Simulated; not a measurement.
**MgTe: response to strain**

Take MgTe in the zinc blende structure (space group F-43m, No. 216; a = 6.509 Å) as the base. Axes: x, y, z lie along the cube axes.

Strains are applied to the cell and any free atomic positions relax.

Method: plane-wave PAW DFT at the PBE level (unnamed code 420 eV), no spin-orbit coupling.

Candidates:
(a) tensor shear ε_xy = +2.00 %
(b) tensor shear ε_xy = +1.43 %
(c) tensor shear ε_xy = +0.57 %

Base values:

| Quantity | Result |
|---|---|
| Band gap | 2.33 eV |

Order them by band gap, lowest first.

(a) tensor shear ε_xy = +2.00 % (2.19 eV), (b) tensor shear ε_xy = +1.43 % (2.24 eV), (c) tensor shear ε_xy = +0.57 % (2.29 eV)

With Te present, leaving out spin-orbit coupling can change the band edges. No phonon test of stability was made.
